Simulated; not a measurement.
ZnSnN2 (space group Pna2_1, No. 33)

```yaml
crystal:
  lattice:
    - [5.90561, 0.00000, 0.00000]
    - [0.00000, 6.80455, 0.00000]
    - [0.00000, 0.00000, 5.53722]
  atoms:
    - { symbol: Zn, position: [0.58297, 0.87498, 0.99893] }
    - { symbol: Zn, position: [0.41703, 0.12502, 0.49893] }
    - { symbol: Zn, position: [0.91703, 0.37498, 0.49893] }
    - { symbol: Zn, position: [0.08297, 0.62502, 0.99893] }
    - { symbol: Sn, position: [0.58738, 0.37502, 0.99933] }
    - { symbol: Sn, position: [0.41262, 0.62498, 0.49933] }
    - { symbol: Sn, position: [0.91262, 0.87502, 0.49933] }
    - { symbol: Sn, position: [0.08738, 0.12498, 0.99933] }
    - { symbol: N, position: [0.58249, 0.37401, 0.37828] }
    - { symbol: N, position: [0.41751, 0.62599, 0.87828] }
    - { symbol: N, position: [0.91751, 0.87401, 0.87828] }
    - { symbol: N, position: [0.08249, 0.12599, 0.37828] }
    - { symbol: N, position: [0.58027, 0.87608, 0.37345] }
    - { symbol: N, position: [0.41973, 0.12392, 0.87345] }
    - { symbol: N, position: [0.91973, 0.37608, 0.87345] }
    - { symbol: N, position: [0.08027, 0.62392, 0.37345] }
```

Level of theory: DFT with PBE, PAW potentials and a 420 eV plane-wave cutoff, spin-orbit coupling left out. Γ-centred 5×4×5 mesh, Fermi–Dirac width 0.05 eV.

- Volume per atom = 13.91 Å³
- Density = 6.33 g/cm³
- Band gap = 0.11 eV (direct, at Γ)
- Total energy = -2527.749 eV/atom (σ→0; compares only within this code and set-up)

No phonon test of stability was made. A zero or small gap of ZnSnN2 can be the functional's error rather than a property of the material.
